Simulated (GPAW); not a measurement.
Input and output of a zone-centre phonon calculation for ZnSe (F-43m, 2 atoms in the cell) (GPAW).

Level of theory: LDA (Perdew-Wang 92), GPAW PAW datasets LDA (gpaw-data 1.0.1) (plane waves; GPAW).

```xyz
2
Lattice="0.0000 2.8208 2.8208 2.8208 0.0000 2.8208 2.8208 2.8208 0.0000" Properties=species:S:1:pos:R:3 pbc="T T T"
Zn     0.0000     0.0000     0.0000
Se     1.4104     1.4104     1.4104
```

Reference input (self-consistent single point, DFT LDA (Perdew-Wang 92), plane waves, GPAW PAW datasets LDA (gpaw-data 1.0.1)): mode = pw; ecut = 850 eV; xc = LDA; kpts = 5 5 5; mesh shift (steps) = 0 0 0; occupations.name = fermi-dirac; occupations.width = 0.01 eV; nbands = -8; convergence.forces = 0.001 eV/Å; convergence.bands = -6; symmetry.symmorphic = false; symmetry.tolerance = 0.0005. This run's input differs from it in these lines:

```diff
@@ -2,2 +2,3 @@
 from ase.units import GPa
+from ase.vibrations import Vibrations
 from gpaw import GPAW, PW, FermiDirac
@@ -15,6 +16,6 @@
             kpts=(5, 5, 5),
-            occupations=FermiDirac(0.01),
+            occupations=FermiDirac(0.0),
             nbands=-8,
-            convergence={'forces': 0.001, 'bands': -6},
-            symmetry={'symmorphic': False, 'tolerance': 0.0005},
+            convergence={'forces': 0.001, 'density': 1e-05, 'bands': -6},
+            symmetry={'point_group': False},
             maxiter=100,
@@ -32 +33,6 @@
 
+vib = Vibrations(atoms, delta=0.02)
+vib.run()
+vib.summary()
+frequencies = vib.get_frequencies()
+
```

Output, abridged:

```
     iter     time        total  log10-change:
                         energy   eigst   dens  force
iter:   1 --:--:--    -7.662523   +0.84
iter:   2 --:--:--    -7.633788   -0.02  -1.25
iter:   3 --:--:--    -7.453034   -1.19  -1.28
iter:   4 --:--:--    -7.486527   -1.98  -1.59
iter:   5 --:--:--    -7.464472   -1.66  -1.74
iter:   6 --:--:--    -7.454442   -3.67  -2.36
iter:   7 --:--:--    -7.446195   -3.51  -2.41
iter:   8 --:--:--    -7.437488   -2.82  -2.54
iter:   9 --:--:--    -7.437359c  -4.11  -3.08
iter:  10 --:--:--    -7.437313c  -4.95  -3.30
iter:  11 --:--:--    -7.437302c  -5.36  -3.66
iter:  12 --:--:--    -7.437304c  -6.29  -4.13
iter:  13 --:--:--    -7.437304c  -7.41c -4.16
iter:  14 --:--:--    -7.437302c  -6.35  -4.34
iter:  15 --:--:--    -7.437302c  -8.42c -4.68
iter:  16 --:--:--    -7.437302c  -8.26c -4.70
iter:  17 --:--:--    -7.437302c  -7.95c -4.75
iter:  18 --:--:--    -7.437302c  -7.49c -4.94
iter:  19 --:--:--    -7.437302c  -8.20c -5.14c
iter:  20 --:--:--    -7.437302c  -9.53c -5.16c -4.19c
Converged after 20 iterations.

Dipole moment: (-3.634331, -3.634332, -3.634331) |e|*Ang

Energy contributions relative to reference atoms: (reference = -114805.075344)

Kinetic:        +10.852891
Potential:       -9.202329
External:        +0.000000
XC:              -9.063906
Entropy (-ST):   +0.000000
Local:           -0.023958
SIC:             +0.000000
--------------------------
Free energy:     -7.437302
Extrapolated:    -7.437302

Showing only first 2 kpts
 Kpt  Band  Eigenvalues  Occupancy
  0     7      3.71205    2.00000
  0     8      3.71205    2.00000
  0     9      4.80526    0.00000
  0    10      9.41623    0.00000

  1     7      3.35866    2.00000
  1     8      3.35866    2.00000
  1     9      6.24722    0.00000
  1    10      9.67369    0.00000

Fermi level: 4.25865

Gap: 1.093 eV
Transition (v -> c):
   [... lines left out ...]
Atomic positions and initial magnetic moments
Free energy:     -7.436221
Fermi level: 4.27037
Gap: 1.070 eV
Atomic positions and initial magnetic moments
Free energy:     -7.436221
Fermi level: 4.27036
Gap: 1.070 eV
Atomic positions and initial magnetic moments
Free energy:     -7.436221
   [... lines left out ...]
No difference between direct/indirect transitions

Forces in eV/Ang:
  0 Zn    0.00000    0.00000    0.10819
  1 Se   -0.00001   -0.00000   -0.10899

---------------------
  #    meV     cm^-1
---------------------
  0    1.0i      7.9i
  1    1.0i      7.8i
  2    0.4       3.0
  3   25.1     202.5
  4   25.1     202.6
  5   25.1     202.8
---------------------
Zero-point energy: 0.038 eV
```

The first self-consistent cycle, at the undisplaced geometry, converged in 20 iterations. GPAW prints stress with tension positive. 

Summary of the result:
- Pressure = -2.74 GPa
- Zone-centre frequencies (cm⁻¹; negative means imaginary) = -8, -8, 3, 202, 203, 203

The first three are acoustic modes, which should be zero; their small values are numerical noise, not an instability. The other three are the optical modes without LO–TO splitting, which finite displacements in one cell leave out, so they stand for the transverse frequency; the longitudinal mode of this polar crystal lies higher.

The starting cell has typed, rounded lattice constants, without a prior relaxation at this level. Its lattice was rescaled by up to half a per cent. The log's line on a gap gives a spacing of levels on this mesh, which the program prints for metals too.

Cost on one core of a shared machine: roughly 20 min.
